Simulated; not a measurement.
Step 1 of the relaxation of B on the Pd site in fcc Pd, charge 0: positions (Å) and forces (eV/Å). Computed with PBE, PAW (plane waves to 420 eV). 6×6×6 shifted k-points, no spin polarisation. The relaxation began from host sites. No random moves were made, so the site's symmetry is held.

```
32
Lattice="7.8874 0.0000 0.0000 0.0000 7.8874 0.0000 0.0000 0.0000 7.8874" Properties=species:S:1:pos:R:3:forces:R:3 pbc="T T T"
B      0.0000     0.0000     0.0000    0.0000    0.0000    0.0000
Pd     0.0000     1.9718     1.9718    0.0000   -0.4967   -0.4967
Pd     1.9718     0.0000     1.9718   -0.4967    0.0000   -0.4967
Pd     1.9718     1.9718     0.0000   -0.4967   -0.4967    0.0000
Pd     0.0000     0.0000     3.9437    0.0000    0.0000    0.0000
Pd     0.0000     1.9718     5.9155    0.0000   -0.4967    0.4967
Pd     1.9718     0.0000     5.9155   -0.4967    0.0000    0.4967
Pd     1.9718     1.9718     3.9437   -0.0265   -0.0265    0.0000
Pd     0.0000     3.9437     0.0000    0.0000    0.0000    0.0000
Pd     0.0000     5.9155     1.9718    0.0000    0.4967   -0.4967
Pd     1.9718     3.9437     1.9718   -0.0265    0.0000   -0.0265
Pd     1.9718     5.9155     0.0000   -0.4967    0.4967    0.0000
Pd     0.0000     3.9437     3.9437    0.0000    0.0000    0.0000
Pd     0.0000     5.9155     5.9155    0.0000    0.4967    0.4967
Pd     1.9718     3.9437     5.9155   -0.0265    0.0000    0.0265
Pd     1.9718     5.9155     3.9437   -0.0265    0.0265    0.0000
Pd     3.9437     0.0000     0.0000    0.0000    0.0000    0.0000
Pd     3.9437     1.9718     1.9718    0.0000   -0.0265   -0.0265
Pd     5.9155     0.0000     1.9718    0.4967    0.0000   -0.4967
Pd     5.9155     1.9718     0.0000    0.4967   -0.4967    0.0000
Pd     3.9437     0.0000     3.9437    0.0000    0.0000    0.0000
Pd     3.9437     1.9718     5.9155    0.0000   -0.0265    0.0265
Pd     5.9155     0.0000     5.9155    0.4967    0.0000    0.4967
Pd     5.9155     1.9718     3.9437    0.0265   -0.0265    0.0000
Pd     3.9437     3.9437     0.0000    0.0000    0.0000    0.0000
Pd     3.9437     5.9155     1.9718    0.0000    0.0265   -0.0265
Pd     5.9155     3.9437     1.9718    0.0265    0.0000   -0.0265
Pd     5.9155     5.9155     0.0000    0.4967    0.4967    0.0000
Pd     3.9437     3.9437     3.9437    0.0000    0.0000    0.0000
Pd     3.9437     5.9155     5.9155    0.0000    0.0265    0.0265
Pd     5.9155     3.9437     5.9155    0.0265    0.0000    0.0265
Pd     5.9155     5.9155     3.9437    0.0265    0.0265    0.0000
```

The cell's energy here lies 0.36 eV above the relaxed end, reached after 4 steps.
